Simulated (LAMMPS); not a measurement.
Quenches with several potentials: a melt of Cu (fcc) with 75 % of Cu sites Ni, cooled from 2290 K to 300 K at 1e+13 K/s, at zero pressure.

Models:
- EAM-type CuNi.eam.alloy: classical MD, pair style eam/alloy, file CuNi.eam.alloy (LAMMPS); Onat and Durukanoglu, J Phys Cond Matt, 26, 035404 (2014)
- EAM-type smf7: classical MD, pair style eam, the elements' _smf7.eam files (smf7) (LAMMPS); Foiles, Phys Rev B 32, 7685 (1985)
- EAM-type universal-3 set of Foiles, Baskes and Daw: classical MD, pair style eam, the elements' _u3.eam files (universal-3 set of Foiles, Baskes and Daw) (LAMMPS); Foiles et al, Phys Rev B, 33, 7983 (1986)

| potential | state | density | coordination number of Cu by Ni | most common Cu-Ni-Ni angle | rough cost (ms per atom and simulated ps) |
|---|---|---|---|---|---|
| EAM-type CuNi.eam.alloy | glass | 8.47 g/cm³ (one sample) | 10.4 (counted to 3.30 Å) | at the 3° bin centred on 58.5°, after smoothing over three bins (mean of all 96°) | 1 to 3 |
| EAM-type smf7 | crystallised | 8.57 g/cm³ (one sample) | 8.5 (counted to 3.06 Å) | at the 3° bin centred on 58.5°, after smoothing over three bins (mean of all 99°) | 0.3 to 1 |
| EAM-type universal-3 set of Foiles, Baskes and Daw | crystallised | 8.58 g/cm³ (one sample) | 9.2 (counted to 3.14 Å) | at the 3° bin centred on 58.5°, after smoothing over three bins (mean of all 97°) | 1 to 3 |

Costs are rough: whole-run CPU time with set-up and analysis, from shared machines, in bands a factor of about three wide.

Caution (rows EAM-type smf7; EAM-type universal-3 set of Foiles, Baskes and Daw): the cell keeps the atom count and shape of the starting crystal, which eases freezing. The smf7 sample was still crystallising while it was measured at 300 K, so its density is an average over a changing structure, uncertain by about 0.02 g/cm³, and doesn't rank it against the universal-3 set.
